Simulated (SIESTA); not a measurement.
SIESTA run on Mo2N (I4_1/amd phase, lowered to Imm2 at the start by one displaced atom; 6 atoms in the cell): relaxation of the atoms.

Method: LDA PW92, numerical atomic orbitals DZP, PseudoDojo LDA standard norm-conserving potentials (rewritten from UPF to PSML) (SIESTA).

The change in words: one atom moved by 0.15 angstrom; MD.TypeOfRun: default → CG; MD.Steps: default → 40; MD.MaxForceTol: default → 0.001 eV/Ang. Reference geometry:
```xyz
6
Lattice="-2.1342 2.1342 3.9870 2.1342 -2.1342 3.9870 2.1342 2.1342 -3.9870" Properties=species:S:1:pos:R:3 pbc="T T T"
Mo     0.0000     2.1342     3.8830
Mo     0.0000     0.0000     1.8895
Mo     0.0000     0.0000     6.0845
Mo     0.0000     2.1342     0.1040
N      2.1342     0.0000     1.9935
N      0.0000     0.0000     3.9870
```

Reference input (self-consistent single point, DFT, LDA PW92, numerical atomic orbitals DZP, PseudoDojo LDA standard norm-conserving potentials (rewritten from UPF to PSML)): XC.functional = LDA; XC.authors = PW92; potentials = PseudoDojo LDA standard; PAO.BasisSize = DZP; PAO.EnergyShift = 0.01 Ry; MeshCutoff = 350 Ry; kgrid.MonkhorstPack = 5 5 5; OccupationFunction = MP; OccupationMPOrder = 0; ElectronicTemperature = 1160.45 K; MaxSCFIterations = 150; SCF.Mixer.Method = Pulay. This run's input differs from it in these lines:

```diff
@@ -18,3 +18,3 @@
 %block AtomicCoordinatesAndAtomicSpecies
-     0.986960000    0.486960000    0.500000000  1
+     1.005771000    0.505771000    0.500000000  1
      0.236960000    0.236960000    0.000000000  1
@@ -46,2 +46,5 @@
 Diag.ParallelOverK           true
+MD.TypeOfRun                 CG
+MD.Steps                     40
+MD.MaxForceTol               0.001 eV/Ang
 WriteForces                  true
```

The program printed (abridged):

```
        iscf     Eharris(eV)        E_KS(eV)     FreeEng(eV)     dDmax    Ef(eV) dHmax(eV)
   scf:    1    -8144.826721    -8203.984841    -8204.001925  0.722437 -1.632505 11.132705
   scf:    2    -8227.608076    -8220.404283    -8220.424888  0.295684 -2.355984  3.536923
   scf:    3    -8222.566958    -8221.597954    -8221.622283  0.164820 -2.736648  1.977106
   scf:    4    -8222.011479    -8221.947437    -8221.972433  0.148322 -3.133231  1.028077
   scf:    5    -8222.023536    -8222.024942    -8222.051836  0.044955 -3.167598  0.120023
   [... 4 lines left out ...]
   scf:   10    -8222.027657    -8222.027656    -8222.054408  0.000182 -3.193980  0.002592
   scf:   11    -8222.027666    -8222.027661    -8222.054409  0.000152 -3.194267  0.001102
   scf:   12    -8222.027664    -8222.027663    -8222.054409  0.000134 -3.194556  0.000184
   scf:   13    -8222.027663    -8222.027663    -8222.054409  0.000006 -3.194574  0.000130
SCF Convergence by DM+H criterion
max |DM_out - DM_in|         :     0.0000063318
max |H_out - H_in|      (eV) :     0.0001303248
SCF cycle converged after 13 iterations

Using DM_out to compute the final energy and forces

siesta: E_KS(eV) =            -8222.0277

siesta: E_KS - E_eggbox =     -8222.0277

siesta: Atomic forces (eV/Ang):
     1    0.001709   -0.000694   -2.452823
   [... lines left out ...]
outcell: Cell volume (Ang**3)        :     72.6382
        iscf     Eharris(eV)        E_KS(eV)     FreeEng(eV)     dDmax    Ef(eV) dHmax(eV)
siesta: FreeEng =     -8222.214634
   [... lines left out ...]
siesta:      1   -0.000641    0.000916    0.004790
siesta:      2   -0.008099   -0.005632   -0.007788
siesta:      3   -0.006627    0.003716   -0.006260
siesta:      4    0.005440    0.000526    0.006055
siesta:      5   -0.006235   -0.001158   -0.006116
siesta:      6    0.003421   -0.005183    0.001858
siesta: ----------------------------------------
siesta:    Tot   -0.012742   -0.006815   -0.007460

siesta: Stress tensor (static) (eV/Ang**3):
siesta:     0.076455    0.000093    0.000239
siesta:     0.000093    0.073924    0.000097
siesta:     0.000239    0.000097    0.039899

siesta: Cell volume =         72.638199 Ang**3

siesta: Pressure (static):
siesta:                Solid            Molecule  Units
siesta:          -0.00069080         -0.00068999  Ry/Bohr**3
siesta:          -0.06342608         -0.06335152  eV/Ang**3
siesta:        -101.61978491       -101.50032103  kBar
```

The relaxation ended unconverged. 

The starting cell comes from a database of computed structures (which also holds hypothetical and non-ambient phases and stackings), without a prior relaxation at this level. Its lattice was rescaled by up to half a per cent. For this run, on top of that: one atom moved by 0.15 angstrom. Values carry the incompleteness of an atom-centred basis.

Cost on one core of a shared machine: roughly 20 min.
